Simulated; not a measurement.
Band offset of AlN/GaN (001) on AlN by the potential line-up, from a (001) superlattice of 6 double layers of AlN and 6 of GaN (both in the zinc blende type), in-plane lattice that of AlN strained by +3 %; the cell holds Al6N12Ga6 (AlN and GaN held in this type, which need not be the stable form). Offsets are the edge of GaN less that of AlN.

Levels used, each named beside its values: PBE (plane waves to 420 eV, PAW); r2SCAN (plane waves to 500 eV, PAW); HSE06 (plane waves to 420 eV, PAW); HSE06 with spin-orbit coupling (plane waves to 420 eV, PAW). Geometries and values that name no level are of the first. Values not marked SOC have no spin–orbit coupling; PBE gaps are too small against experiment. Its k-point mesh 8×8×1, Fermi–Dirac width 0.01 eV. HSE06 ran on meshes of its own (5×5×1, 6×6×5, 5×5×4); its edges and gaps are taken over the mesh and over extra points off it, mostly where PBE has its edges.

```tsv
quantity (eV)	AlN	GaN
valence edge over the bulk's mean potential (HSE06)	2.522	3.323
conduction edge over the same (HSE06)	6.711	6.087
```

In the superlattice the mean electrostatic potential energy in GaN lies -0.160 eV against that in AlN (PBE).

Q: Work out the offsets and the type of alignment.

A: Valence: 3.323 − (2.522) + (-0.160) = +0.64 eV. Conduction: 6.087 − (6.711) + (-0.160) = -0.78 eV. The junction is type I (straddling).
